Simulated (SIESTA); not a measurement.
Convergence test for a sheet of TaS2 (3 atoms in the cell)

```xyz
3
Lattice="3.5336 0.0000 0.0000 -1.7668 3.0602 0.0000 0.0000 0.0000 16.9203" Properties=species:S:1:pos:R:3 pbc="T T T"
Ta     0.0000     0.0000     8.4602
S      0.0000     2.0401     9.9203
S      1.7668     1.0201     7.0000
```

Method of the run: SIESTA with LDA PW92, numerical atomic orbitals TZP, PseudoDojo LDA standard norm-conserving potentials (rewritten from UPF to PSML).

The starting cell was generated: these elements placed on a structure prototype, without a prior relaxation; it need not be a known phase or ordering of this composition. Its lattice was rescaled in the plane by a random factor within 2.5 % of one. Spin polarisation is off; with an odd number of electrons in the cell that forces a metal, and a magnetic state may lie lower. Values carry the incompleteness of an atom-centred basis.

Held fixed: XC.functional = LDA; XC.authors = PW92; potentials = PseudoDojo LDA standard; PAO.BasisSize = TZP; PAO.EnergyShift = 0.005 Ry; MeshCutoff = 350 Ry; kgrid.MonkhorstPack = 9 9 1; OccupationFunction = FD; ElectronicTemperature = 100 meV; MaxSCFIterations = 150; SCF.Mixer.Method = Pulay; SCF.Mixer.Weight = 0.2; SCF.Mixer.History = 8. Also the same in every row: SCF.DM.Converge = false; SCF.H.Converge = false; SCF.FreeE.Converge = true, so the change in free energy alone decides when the cycle stops.

ΔF is the free energy per atom less that of the last row (1.0E-12 eV).

```tsv
SCF.FreeE.Tolerance	ΔF (meV/atom)	largest force (eV/Å)	iterations
1.0E-01 eV	5.2	0.538	4
1.0E-02 eV	1.76	0.456	7
1.0E-03 eV	0.00	0.516	9
1.0E-04 eV	0.00	0.516	9
1.0E-05 eV	0.00	0.516	9
1.0E-06 eV	0.00	0.516	10
1.0E-08 eV	0.00	0.516	12
1.0E-10 eV	0.00	0.516	29
1.0E-12 eV	0.00	0.516	100
```

Largest force within 0.02 eV/Å of the last row: from SCF.FreeE.Tolerance = 1.0E-03 eV on; the one before it is off by 0.060 eV/Å. The value it settles on is 0.516 eV/Å at this level of theory and with the other settings as held.

Energy within 0.5 meV/atom of the last row: from SCF.FreeE.Tolerance = 1.0E-03 eV on; the one before it is off by 1.8 meV/atom.
